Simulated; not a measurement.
Consider this model of molten Ti₂₀O₃₉Cl₂. The frame is taken from the liquid, at a set temperature of 2600 K (mean kinetic temperature of the stretch 2871 K), run with the CHGNet potential and a short-range wall. Oxygen atoms (not Cl) were pushed apart under 1.9 Å during the dynamics, to hinder bonds among them. The volume is set by the preparation, not predicted. It is a model cell: composition and starting density were chosen by hand, and all elements were melted together. The stretch lasted under a few ps.

```
CELL_PARAMETERS angstrom
      9.18810     0.00000     0.00000
      0.00000     9.18810     0.00000
      0.00000     0.00000     9.18810
ATOMIC_POSITIONS crystal
  Ti 0.56369 0.70262 0.44784
  Ti 0.85301 0.13096 0.59713
  Ti 0.18722 0.09180 0.80965
  Ti 0.09899 0.95391 0.27587
  Ti 0.60017 0.26542 0.86181
  Ti 0.85706 0.04843 0.01983
  Ti 0.16913 0.41992 0.97135
  Ti 0.27004 0.73027 0.64432
  Ti 0.55479 0.40587 0.57156
  Ti 0.02540 0.47586 0.59934
  Ti 0.01697 0.74164 0.86507
  Ti 0.04574 0.27448 0.25821
  Ti 0.63910 0.65951 0.81957
  Ti 0.70344 0.74869 0.16429
  Ti 0.93269 0.73787 0.46408
  Ti 0.33227 0.75123 0.00846
  Ti 0.39618 0.11999 0.12940
  Ti 0.24718 0.20395 0.48912
  Ti 0.47551 0.98421 0.68660
  Ti 0.55321 0.48970 0.08642
  O  0.53128 0.70996 0.99922
  O  0.86894 0.63686 0.73345
  O  0.21475 0.17654 0.23324
  O  0.51160 0.27792 0.13602
  O  0.05408 0.76436 0.27542
  O  0.67811 0.25046 0.65040
  O  0.46545 0.85020 0.53865
  O  0.35171 0.46225 0.04294
  O  0.41781 0.28662 0.46013
  O  0.27230 0.90920 0.14543
  O  0.32370 0.90512 0.83648
  O  0.69901 0.95094 0.09399
  O  0.09440 0.85224 0.72571
  O  0.97348 0.08130 0.17742
  O  0.89218 0.95061 0.50316
  O  0.41885 0.70359 0.77444
  O  0.85722 0.51391 0.53144
  O  0.81767 0.71905 0.97644
  O  0.03299 0.97464 0.94925
  O  0.08455 0.66287 0.55516
  O  0.93246 0.21471 0.46196
  O  0.81641 0.19903 0.91400
  O  0.56178 0.60607 0.25816
  O  0.64192 0.45841 0.89958
  O  0.03521 0.34274 0.08424
  O  0.15167 0.65612 0.00156
  O  0.15080 0.31176 0.62677
  O  0.61831 0.60931 0.63213
  O  0.07149 0.51796 0.81653
  O  0.09895 0.42485 0.37172
  O  0.51508 0.11019 0.90356
  O  0.45283 0.34474 0.72474
  O  0.17791 0.99943 0.42647
  O  0.24920 0.17497 0.95691
  O  0.65137 0.93066 0.72824
  O  0.35672 0.58598 0.50806
  O  0.75450 0.74461 0.37997
  O  0.30479 0.08475 0.64207
  O  0.96695 0.18705 0.75830
  Cl 0.57031 0.06596 0.34824
  Cl 0.73619 0.45360 0.22156
```

Level of theory: PBE, scalar-relativistic without spin-orbit coupling (plane waves to 420 eV, PAW). Sampling: the zone centre alone; Fermi-Dirac width 0.1 eV; no spin polarisation.

### Question
What static pressure (without the ions' kinetic part) does the frame have on this sampling and cutoff?

### Answer
2.52 GPa

### Question
Give the DFT forces beside those of the CHGNet potential, and the mean absolute difference of the components.

### Answer

| atom | Fx | Fy | Fz | Fx CHGNet | Fy CHGNet | Fz CHGNet |
|---|---|---|---|---|---|---|
| Ti1 | -2.12 | -0.40 | 1.56 | -1.78 | -0.93 | 1.37 |
| Ti2 | -0.84 | -2.18 | 2.38 | -1.04 | -2.35 | 2.56 |
| Ti3 | -5.04 | -3.26 | -1.69 | -5.05 | -3.38 | -1.77 |
| Ti4 | -0.41 | -1.74 | -4.83 | -0.59 | -1.77 | -5.49 |
| Ti5 | 2.82 | -0.79 | -2.94 | 2.60 | -0.78 | -3.47 |
| Ti6 | 1.09 | -1.36 | -0.44 | 1.07 | -1.61 | -0.08 |
| Ti7 | -0.12 | 1.65 | -1.61 | 0.00 | 1.41 | -1.66 |
| Ti8 | 2.74 | 0.00 | -1.48 | 2.16 | -0.39 | -1.76 |
| Ti9 | -2.67 | -2.81 | 1.68 | -2.12 | -2.34 | 1.30 |
| Ti10 | 0.28 | -1.04 | 0.36 | 1.02 | -1.40 | 0.27 |
| Ti11 | -3.77 | -0.64 | -0.41 | -3.05 | -0.63 | 0.26 |
| Ti12 | -1.52 | 0.96 | 3.40 | -1.22 | 0.12 | 4.28 |
| Ti13 | 3.30 | 0.92 | 0.39 | 2.81 | 1.61 | 0.11 |
| Ti14 | 1.73 | 2.31 | -2.97 | 0.98 | 2.01 | -2.42 |
| Ti15 | 0.25 | 3.36 | -0.46 | -0.16 | 3.32 | -1.16 |
| Ti16 | -2.28 | 2.56 | -0.94 | -2.06 | 2.82 | -0.87 |
| Ti17 | 0.09 | 0.74 | 0.07 | 0.17 | 0.69 | -0.13 |
| Ti18 | -0.62 | 1.21 | -0.37 | -0.70 | 0.89 | -0.80 |
| Ti19 | 2.09 | -1.74 | 2.68 | 2.28 | -1.90 | 2.72 |
| Ti20 | -3.63 | -1.43 | -0.96 | -2.74 | -1.28 | -0.62 |
| O21 | 1.54 | -0.70 | 2.31 | 1.31 | -0.87 | 2.26 |
| O22 | -0.71 | 2.79 | 2.13 | -0.47 | 2.13 | 1.22 |
| O23 | 3.22 | 0.08 | 0.66 | 2.94 | 0.39 | 0.90 |
| O24 | -0.44 | -0.17 | -1.24 | -0.59 | -0.17 | -1.26 |
| O25 | -2.44 | -0.63 | 2.18 | -2.42 | -0.81 | 2.66 |
| O26 | 0.12 | 0.17 | -0.24 | 0.39 | 0.47 | -0.29 |
| O27 | -1.85 | -0.83 | -0.89 | -1.70 | -0.81 | -1.13 |
| O28 | -0.05 | 1.24 | -0.25 | -0.56 | 1.31 | -0.24 |
| O29 | 0.99 | 1.48 | -0.06 | 0.52 | 1.26 | -0.33 |
| O30 | 2.35 | -0.96 | -1.55 | 2.11 | -0.95 | -1.32 |
| O31 | -0.05 | 1.92 | 0.76 | -0.14 | 1.19 | 0.57 |
| O32 | -0.38 | -2.48 | 1.27 | -0.29 | -2.11 | 1.20 |
| O33 | 0.97 | -1.02 | -0.43 | 1.16 | -0.43 | -1.21 |
| O34 | -1.55 | 1.07 | 2.18 | -1.74 | 0.92 | 1.99 |
| O35 | 0.61 | -2.69 | 0.20 | 0.64 | -2.68 | 0.50 |
| O36 | -0.36 | -2.83 | 0.73 | -0.73 | -2.09 | 1.30 |
| O37 | -0.92 | -0.46 | -2.65 | -1.48 | 0.14 | -2.01 |
| O38 | -1.18 | 0.02 | 1.76 | -0.88 | -0.20 | 1.23 |
| O39 | -0.49 | -1.54 | -1.25 | -0.11 | -1.77 | -1.33 |
| O40 | 2.82 | -1.04 | 0.21 | 3.28 | -0.33 | 0.59 |
| O41 | 1.46 | 2.14 | -3.23 | 1.56 | 2.62 | -3.57 |
| O42 | -3.49 | 1.40 | 0.96 | -3.88 | 1.84 | 1.09 |
| O43 | -3.83 | 4.12 | 1.01 | -3.05 | 3.25 | 0.56 |
| O44 | -0.04 | 3.17 | 1.46 | 0.38 | 3.37 | 1.24 |
| O45 | -0.43 | 2.03 | -2.69 | -0.56 | 2.27 | -3.12 |
| O46 | 1.92 | 0.62 | 0.88 | 1.60 | 0.45 | 0.70 |
| O47 | 1.41 | -0.75 | -0.05 | 0.94 | -0.62 | -0.11 |
| O48 | -0.45 | -0.94 | -3.02 | -0.69 | -1.13 | -2.87 |
| O49 | 1.41 | -1.03 | -0.35 | 1.56 | -1.38 | 0.00 |
| O50 | -0.04 | -1.28 | 0.12 | 0.08 | -0.99 | 0.31 |
| O51 | -1.91 | -2.04 | 1.34 | -2.24 | -2.34 | 1.32 |
| O52 | 0.46 | 1.45 | 0.27 | 0.13 | 1.41 | 0.77 |
| O53 | 2.07 | 1.29 | 4.51 | 2.37 | 1.51 | 5.12 |
| O54 | 1.41 | 2.99 | 2.41 | 1.67 | 3.18 | 2.71 |
| O55 | 0.50 | -0.27 | 0.39 | 0.94 | -0.68 | 0.60 |
| O56 | 1.21 | 1.63 | 0.65 | 1.32 | 1.73 | 0.80 |
| O57 | -2.68 | 0.04 | -2.16 | -2.29 | -0.09 | -1.65 |
| O58 | -0.03 | 0.93 | 0.00 | -0.58 | 1.27 | 0.10 |
| O59 | 2.19 | -1.29 | -1.91 | 2.54 | -1.51 | -1.99 |
| Cl60 | -0.57 | -0.80 | -0.63 | -0.38 | -0.71 | -0.62 |
| Cl61 | 5.86 | -3.13 | 0.76 | 4.79 | -2.20 | 0.67 |
(forces in eV/Å)
Mean absolute difference 0.306 eV/Å against an r.m.s. DFT component of 1.84 eV/Å.
